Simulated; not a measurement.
An input for (CsPbCl3)4/(CsSnBr3)4 cubic perovskite (001) superlattice on CsPbCl3 (CsPbCl3 and CsSnBr3 held in this type, which need not be the stable form; untilted, as the cell's symmetry holds it, where a distortion can lie lower; ending in P4mm with a mean c/a of 1.02, so no longer cubic):

Input:
```yaml
crystal:
  lattice:
    - [5.733204428, 0.0, 0.0]
    - [0.0, 5.733204428, 0.0]
    - [0.0, 0.0, 46.954243874]
  atoms:
    - { symbol: Cs, position: [0.0, 0.0, 0.0] }
    - { symbol: Cl, position: [0.5, 0.5, 0.0] }
    - { symbol: Pb, position: [0.5, 0.5, 0.061051] }
    - { symbol: Cl, position: [0.5, 0.0, 0.061051] }
    - { symbol: Cl, position: [0.0, 0.5, 0.061051] }
    - { symbol: Cs, position: [0.0, 0.0, 0.1221019] }
    - { symbol: Cl, position: [0.5, 0.5, 0.1221019] }
    - { symbol: Pb, position: [0.5, 0.5, 0.1831529] }
    - { symbol: Cl, position: [0.5, 0.0, 0.1831529] }
    - { symbol: Cl, position: [0.0, 0.5, 0.1831529] }
    - { symbol: Cs, position: [0.0, 0.0, 0.2442039] }
    - { symbol: Cl, position: [0.5, 0.5, 0.2442039] }
    - { symbol: Pb, position: [0.5, 0.5, 0.3052549] }
    - { symbol: Cl, position: [0.5, 0.0, 0.3052549] }
    - { symbol: Cl, position: [0.0, 0.5, 0.3052549] }
    - { symbol: Cs, position: [0.0, 0.0, 0.3663058] }
    - { symbol: Cl, position: [0.5, 0.5, 0.3663058] }
    - { symbol: Pb, position: [0.5, 0.5, 0.4273568] }
    - { symbol: Cl, position: [0.5, 0.0, 0.4273568] }
    - { symbol: Cl, position: [0.0, 0.5, 0.4273568] }
    - { symbol: Cs, position: [0.0, 0.0, 0.4898568] }
    - { symbol: Br, position: [0.5, 0.5, 0.4898568] }
    - { symbol: Sn, position: [0.5, 0.5, 0.5538058] }
    - { symbol: Br, position: [0.5, 0.0, 0.5538058] }
    - { symbol: Br, position: [0.0, 0.5, 0.5538058] }
    - { symbol: Cs, position: [0.0, 0.0, 0.6177549] }
    - { symbol: Br, position: [0.5, 0.5, 0.6177549] }
    - { symbol: Sn, position: [0.5, 0.5, 0.6817039] }
    - { symbol: Br, position: [0.5, 0.0, 0.6817039] }
    - { symbol: Br, position: [0.0, 0.5, 0.6817039] }
    - { symbol: Cs, position: [0.0, 0.0, 0.7456529] }
    - { symbol: Br, position: [0.5, 0.5, 0.7456529] }
    - { symbol: Sn, position: [0.5, 0.5, 0.8096019] }
    - { symbol: Br, position: [0.5, 0.0, 0.8096019] }
    - { symbol: Br, position: [0.0, 0.5, 0.8096019] }
    - { symbol: Cs, position: [0.0, 0.0, 0.873551] }
    - { symbol: Br, position: [0.5, 0.5, 0.873551] }
    - { symbol: Sn, position: [0.5, 0.5, 0.9375] }
    - { symbol: Br, position: [0.5, 0.0, 0.9375] }
    - { symbol: Br, position: [0.0, 0.5, 0.9375] }
basis:
  ecutwfc: 420
  ecutrho_ratio: 4
  xc_grid: 2
kpoints:
  mp_grid: { grid: [6, 6, 1] }
hamiltonian:
  xc: pbe
  dispersion: none
  pseudopotentials: { kind: paw }
scf:
  n_extra_bands: 24
  occupations: { method: fermi_dirac, width: 0.01 }
output:
  forces: true
  stress: true
  eigenstates:
    kpoints:
      - [0, 0, 0]
      - [0, 0, 0.5]
      - [0.5, 0.5, 0]
      - [0.5, 0, 0]
      - [0, 0.5, 0]
    e_range: [-4.0, 6.0]
    localisation: true
relax:
  f_tol: 0.02
  max_steps: 60
  cell: { fix: [a, b, angles], stress_tol: 0.08 }
```

Calculation: PBE (plane waves to 420 eV, PAW). Scalar-relativistic, without spin–orbit coupling. Its k-point mesh 6×6×1, Fermi–Dirac width 0.01 eV.

### Question
What does the end of the output print (band table and long remarks left out, numbers rounded to eight decimals)?

### Answer
```
SCF converged after 4 iterations
Free energy (F): -163496.090777 eV
Harris-Foulkes:  -163496.090777 eV  (|F-HF|=5.82e-11)
Internal energy: -163496.090777 eV  (E = F + TS)
E sigma→0 (E₀):  -163496.090777 eV
Fermi energy:    4.860875 eV
--- Per-component energies (eV) ---
  E_band       = -2165.397984
  E_kinetic    = 6551.038003
  E_local      = -21402.440229  (includes V_loc(G=0)·N_el)
  E_nonlocal   = 2694.231217
  E_hartree    = 8801.811834
  E_xc         = -8275.602192
  E_vxc        = -4638.588732  (∫ρ·V_xc dr)
  E_paw        = -133540.256042  (= ΣΔE_a)
  E_vpaw       = -2973.263426  (= ΣTr[D̂ρ^β])
  E_aug_tail   = 0.001276  (compensation charges beyond the density's cutoff)
  E_ewald      = -18324.874644
  E_smearing   = 0.000000  (= −TS)
  E_closure    = 0.000000  (closes the sum)
  Σ components = -163496.090777   (vs F -163496.090777, Δ=0.00e0)
--- Forces (eV/Å), atoms counted from 1 ---
  atom   1  Cs    0.00000000     0.00000000     0.00021145
  atom   2  Cl     0.00000000    0.00000000    -0.00993025
  atom   3  Pb    0.00000000     0.00000000     0.00591207
  atom   4  Cl    0.00000000    0.00000000     0.00056325
  atom   5  Cl     0.00000000     0.00000000     0.00056325
  atom   6  Cs    0.00000000     0.00000000     0.00564724
  atom   7  Cl     0.00000000    0.00000000    -0.00127286
  atom   8  Pb    0.00000000     0.00000000     0.00136186
  atom   9  Cl     0.00000000     0.00000000    -0.00227833
  atom  10  Cl     0.00000000    0.00000000    -0.00227833
  atom  11  Cs    0.00000000     0.00000000     0.00595643
  atom  12  Cl    0.00000000     0.00000000     0.00073805
  atom  13  Pb     0.00000000    0.00000000    -0.00335752
  atom  14  Cl     0.00000000     0.00000000    -0.00310653
  atom  15  Cl     0.00000000    0.00000000    -0.00310653
  atom  16  Cs    0.00000000     0.00000000     0.00581355
  atom  17  Cl    0.00000000     0.00000000     0.00190821
  atom  18  Pb    0.00000000     0.00000000     0.00411819
  atom  19  Cl     0.00000000     0.00000000    -0.00123329
  atom  20  Cl    0.00000000    0.00000000    -0.00123329
  atom  21  Cs    0.00000000     0.00000000     0.00476321
  atom  22  Br     0.00000000    0.00000000    -0.00919267
  atom  23  Sn    0.00000000     0.00000000     0.00128844
  atom  24  Br     0.00000000     0.00000000     0.00006359
  atom  25  Br    0.00000000    0.00000000     0.00006359
  atom  26  Cs     0.00000000    0.00000000    -0.00213105
  atom  27  Br     0.00000000    0.00000000    -0.00643264
  atom  28  Sn    0.00000000     0.00000000     0.00566567
  atom  29  Br    0.00000000     0.00000000     0.00117131
  atom  30  Br    0.00000000    0.00000000     0.00117131
  atom  31  Cs     0.00000000    0.00000000    -0.00315047
  atom  32  Br     0.00000000    0.00000000    -0.00668808
  atom  33  Sn    0.00000000     0.00000000     0.01196111
  atom  34  Br    0.00000000    0.00000000     0.00138212
  atom  35  Br     0.00000000     0.00000000     0.00138212
  atom  36  Cs     0.00000000    0.00000000    -0.00405876
  atom  37  Br     0.00000000    0.00000000    -0.01224632
  atom  38  Sn    0.00000000     0.00000000     0.01211250
  atom  39  Br    0.00000000    0.00000000    -0.00106142
  atom  40  Br     0.00000000     0.00000000    -0.00106142
  max |Σ_I F_I| component: 1.26e-6 eV/Å
--- Stress (GPa, compression-positive) ---
        0.823544       0.000000       0.000000
        0.000000       0.823544      0.000000
        0.000000      0.000000       0.012086
  P = ⅓ Tr σ = 0.5531 GPa (5.531 kbar)
--- Relaxed structure (5 steps of the walk, 5 accepted, 1 SCFs on fresh bases) ---
  F+E_penalty+E_count = -163496.09077718 eV   max|allowed force component| = 1.225e-2 eV/Å   (the final SCF, on the basis selected at the relaxed cell)
  cell:  # Å, volume = 1536.6230 Å³
    - [5.73320443, 0.0, 0.0]
    - [0.0, 5.73320443, 0.0]
    - [0.0, 0.0, 46.74901619]
  atoms:
    - { symbol: Cs, position: [0.0, 0.0, 0.00029873] }
    - { symbol: Cl, position: [0.50000000, 0.50000000, -0.00214762] }
    - { symbol: Pb, position: [0.50000000, 0.50000000, 0.05924141] }
    - { symbol: Cl, position: [0.50000000, 0.0, 0.05960158] }
    - { symbol: Cl, position: [0.0, 0.50000000, 0.05960158] }
    - { symbol: Cs, position: [0.0, 0.0, 0.12102010] }
    - { symbol: Cl, position: [0.50000000, 0.50000000, 0.12055706] }
    - { symbol: Pb, position: [0.50000000, 0.50000000, 0.18196808] }
    - { symbol: Cl, position: [0.50000000, 0.0, 0.18190107] }
    - { symbol: Cl, position: [0.0, 0.50000000, 0.18190107] }
    - { symbol: Cs, position: [0.0, 0.0, 0.24346729] }
    - { symbol: Cl, position: [0.50000000, 0.50000000, 0.24323905] }
    - { symbol: Pb, position: [0.50000000, 0.50000000, 0.30464289] }
    - { symbol: Cl, position: [0.50000000, 0.0, 0.30449205] }
    - { symbol: Cl, position: [0.0, 0.50000000, 0.30449205] }
    - { symbol: Cs, position: [0.0, 0.0, 0.36627730] }
    - { symbol: Cl, position: [0.50000000, 0.50000000, 0.36594501] }
    - { symbol: Pb, position: [0.50000000, 0.50000000, 0.42708321] }
    - { symbol: Cl, position: [0.50000000, 0.0, 0.42642797] }
    - { symbol: Cl, position: [0.0, 0.50000000, 0.42642797] }
    - { symbol: Cs, position: [0.0, 0.0, 0.48953260] }
    - { symbol: Br, position: [0.50000000, 0.50000000, 0.49176671] }
    - { symbol: Sn, position: [0.50000000, 0.50000000, 0.55577244] }
    - { symbol: Br, position: [0.50000000, 0.0, 0.55503330] }
    - { symbol: Br, position: [0.0, 0.50000000, 0.55503330] }
    - { symbol: Cs, position: [0.0, 0.0, 0.61881427] }
    - { symbol: Br, position: [0.50000000, 0.50000000, 0.61911189] }
    - { symbol: Sn, position: [0.50000000, 0.50000000, 0.68292030] }
    - { symbol: Br, position: [0.50000000, 0.0, 0.68280043] }
    - { symbol: Br, position: [0.0, 0.50000000, 0.68280043] }
    - { symbol: Cs, position: [0.0, 0.0, 0.74650983] }
    - { symbol: Br, position: [0.50000000, 0.50000000, 0.74641679] }
    - { symbol: Sn, position: [0.50000000, 0.50000000, 0.81021538] }
    - { symbol: Br, position: [0.50000000, 0.0, 0.81040568] }
    - { symbol: Br, position: [0.0, 0.50000000, 0.81040568] }
    - { symbol: Cs, position: [0.0, 0.0, 0.87377112] }
    - { symbol: Br, position: [0.50000000, 0.50000000, 0.87374223] }
    - { symbol: Sn, position: [0.50000000, 0.50000000, 0.93786459] }
    - { symbol: Br, position: [0.50000000, 0.0, 0.93889057] }
    - { symbol: Br, position: [0.0, 0.50000000, 0.93889057] }
```

Cost: around 50 core-minutes (rough).
